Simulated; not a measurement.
HfS2 on HfS2 on HfS2 on HfS2 (HfS2 octahedral (1T); facing atoms over hollows or bridges; a hypothetical stacking with every other layer turned by 180°, unlike the parallel layers of bulk 1T HfS2), space group P3m1.

The geometry comes from a PBE+D3(BJ) relaxation.

```
CELL_PARAMETERS angstrom
      3.61773     0.00000     0.00000
     -1.80887     3.13305     0.00000
      0.00000     0.00000    38.90000
ATOMIC_POSITIONS crystal
  S  0.66667 0.33333 0.23720
  Hf 0.00000 0.00000 0.27461
  S  0.33333 0.66667 0.31192
  S  0.66667 0.33333 0.38768
  Hf 0.33333 0.66667 0.42498
  S  0.00000 0.00000 0.46227
  S  0.66667 0.33333 0.53773
  Hf 0.00000 0.00000 0.57503
  S  0.33333 0.66667 0.61232
  S  0.66667 0.33333 0.68808
  Hf 0.33333 0.66667 0.72539
  S  0.00000 0.00000 0.76279
```

All values below come from PBE+D3(BJ) with spin-orbit coupling (plane waves to 420 eV, PAW). PBE gaps are too small against experiment. Its k-point mesh 9×9×1, Fermi–Dirac width 0.01 eV. A dipole correction is on.

Question: List the levels next to the gap at Γ of this cell's own (folded) zone, from the top of the valence band (the table ends after a fixed count of bands, which can cut a degenerate set).

Answer: 
```tsv
band	E − E_v (eV)
v8	-0.123
v7	-0.123
v6	-0.090
v5	-0.090
v4	-0.072
v3	-0.072
v2	0.000
v1	0.000
c1	1.837
c2	1.837
c3	1.867
c4	1.867
c5	1.869
c6	1.869
c7	1.896
c8	1.896
```
